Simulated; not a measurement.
Base system: Al2CdS4 (space group I-4, No. 82; a = 5.521 Å, c = 10.154 Å). Axes: x, y, z lie along a, b, c of the conventional cell.

All numbers come from PBEsol (PAW; 420 eV plane waves; spin-orbit coupling left out).

Strains are applied to the cell and any free atomic positions relax.

One change was made to it. Results:

| quantity | base | after |
|---|---|---|
| largest internal atomic displacement | – | 0.021 Å |
| energy relative to the base (free energy F) | 0 meV/atom | +0.9 meV/atom |
| pressure (mean of the normal stresses, compression positive) | 0.00 GPa | -0.58 GPa |
| band gap | 2.82 eV | 2.73 eV |

Problem. What was done to the base?
A. uniaxial strain ε_xx = +1.50 %
B. uniaxial strain ε_xx = +0.75 %
C. uniaxial strain ε_xx = +3.00 %

Solution. A, uniaxial strain ε_xx = +1.50 %. For comparison, the band gap in the other runs: uniaxial strain ε_xx = +0.75 % gives 2.78 eV; uniaxial strain ε_xx = +3.00 % gives 2.64 eV.

Stability against distortions was not tested.
